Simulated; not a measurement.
# CdS (model structure, within 0.1 Å of Fm-3m, No. 225, 8 atoms in the cell)

Computed with PBEsol (PAW).

Run with plane-wave cutoff 500 eV, 4×10×10 k mesh (along the axes of the cell as run), Fermi–Dirac smearing 0.05 eV, scalar-relativistic PAW data made under PBE.

Cell (relaxed at this level):

```cif
data_Cd4S4
_chemical_formula_sum 'Cd4 S4'
_space_group_name_H-M_alt 'P 1'
_space_group_IT_number 1
_cell_length_a 10.79187
_cell_length_b 3.81683
_cell_length_c 3.81677
_cell_angle_alpha 90.000
_cell_angle_beta 90.000
_cell_angle_gamma 90.000
loop_
_space_group_symop_operation_xyz
  'x, y, z'
loop_
_atom_site_label
_atom_site_type_symbol
_atom_site_fract_x
_atom_site_fract_y
_atom_site_fract_z
_atom_site_occupancy
Cd1 Cd 0.12502 0.25000 0.25076 1
Cd2 Cd 0.37498 0.75000 0.75076 1
Cd3 Cd 0.87498 0.75000 0.74924 1
Cd4 Cd 0.62502 0.25000 0.24924 1
S1 S 0.87501 0.25000 0.24939 1
S2 S 0.62499 0.75000 0.74939 1
S3 S 0.12499 0.75000 0.75061 1
S4 S 0.37501 0.25000 0.25061 1
```

```
Item      Result
--------  ------
band gap    none
```

Spin–orbit coupling is not included.

It cost about 14 core-minutes (a rough figure) of CPU time.

A model structure was made by putting elements into a prototype or built by hand; it is no filed structure, need not be a known phase, and can be a saddle point held by its symmetry.
